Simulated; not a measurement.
Base system: ZnSe in the zinc blende structure (space group F-43m, No. 216; a = 5.733 Å).

The values are results of PBE, PAW, 420 eV (no SOC), not measurements.

One change was made to it. Results:

The Fermi level relative to the doped band's edge (positive inside the band; to 0.05 eV) is +0.15 eV; the gap character remains direct at Γ.

### Question
Which of these changes matches the shifts?
A) electrons 2.0×10^21 cm⁻³
B) holes 5.0×10^21 cm⁻³
C) holes 1.0×10^21 cm⁻³
D) holes 1.0×10^22 cm⁻³
E) electrons 5.0×10^21 cm⁻³

### Answer
C, holes 1.0×10^21 cm⁻³. For comparison, the Fermi level from band edge in the other runs: electrons 5.0×10^21 cm⁻³ gives +1.85 eV; holes 1.0×10^22 cm⁻³ gives +0.65 eV; electrons 2.0×10^21 cm⁻³ gives +1.55 eV; holes 5.0×10^21 cm⁻³ gives +0.45 eV.

Carriers are added with a uniform compensating background; total energy and stress of such cells depend on the potential's zero and are not compared. No symmetry-breaking start was tried, so stability is untested.
